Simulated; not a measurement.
The parent structure is InAs in the zinc blende structure (space group F-43m, No. 216).

```cif
data_AsIn
_chemical_formula_sum 'As1 In1'
_space_group_name_H-M_alt 'P 1'
_space_group_IT_number 1
_cell_length_a 4.30441
_cell_length_b 4.30441
_cell_length_c 4.30441
_cell_angle_alpha 60.000
_cell_angle_beta 60.000
_cell_angle_gamma 60.000
loop_
_space_group_symop_operation_xyz
  'x, y, z'
loop_
_atom_site_label
_atom_site_type_symbol
_atom_site_fract_x
_atom_site_fract_y
_atom_site_fract_z
_atom_site_occupancy
As1 As 0.75000 0.75000 0.75000 1
In1 In 0.00000 0.00000 0.00000 1
```

The other end (x = 1) is GaAs in the zinc blende structure (space group F-43m, No. 216): 22.66 Å³/atom, gap 0.42 eV.

Level of theory: PBEsol (PAW, no spin-orbit coupling), earlier PAW set.

Base values:

```
Property            Value
---------------  --------
Volume per atom  28.20 Å³
Band gap             zero
```

The change: Ga replaces 75.0 % of the In, ordered in a cell of 8 atoms (starting symmetry Amm2) and fully relaxed.

Tabulated Pauling electronegativity and covalent radius: In 1.78, 1.42 Å; Ga 1.81, 1.22 Å.

Starting cell:

```xyz
8
Lattice="0.0000 -2.8862 -2.8862 -5.7724 2.8862 -2.8862 5.7724 2.8862 -2.8862" Properties=species:S:1:pos:R:3 pbc="T T T"
As    -1.4431     1.4431    -4.3293
As     1.4431     4.3293    -4.3293
As     1.4431     1.4431    -1.4431
As     4.3293     1.4431    -4.3293
Ga     0.0000     0.0000     0.0000
In    -2.8862     2.8862    -5.7724
Ga     2.8862     2.8862    -5.7724
Ga     0.0000     2.8862    -2.8862
```

Task: Estimate the effect on the mixing energy.

Result: The mixing energy amounts to +0.02 eV/atom (to 0.01 eV only: unlike meshes or grids).

Task: What does the calculation give for the volume per atom after the change?

Result: The volume per atom falls by 4.17 Å³ (28.20 Å³ → 24.03 Å³).

Task: What does the calculation give for the band gap after the change?

Result: The band gap stays zero.

These are small ordered cells, not random alloys; other orderings at the same x differ. Whether these cells are dynamically stable was not tested. The final runs are not spin-polarised. Gaps under 0.05 eV, about the width of the smearing, are given as zero. The zero or small gap of InGa3As4 and InAs can change with the level of theory.
